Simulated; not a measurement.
(GaAs)n/(InP)m (110) superlattices, zinc blende type

Atoms and period relaxed at a fixed in-plane lattice; gaps on the mesh and listed points. Materials are held in the type named, stable or not.

Computed with PBE (plane waves to 420 eV, PAW). Spin–orbit coupling is left out; PBE gaps are too small against experiment.

```tsv
n/m	in-plane lattice	period (Å)	PBE gap (eV)
(1) 7/7	GaAs	29.35	0.31
(2) 1/3	Ge	8.48	0.40
(3) 2/2	Ge	8.35	0.34
(4) 3/1	Ge	8.22	0.24
(5) 5/1	Ge	12.28	0.22
(6) 7/7	Ge	29.30	0.31
(7) 7/7	InP	…	…
```

Complete the blanks.


- (7) 7/7, PBE gap (eV): 0.01
- (7) 7/7, period (Å): 28.73
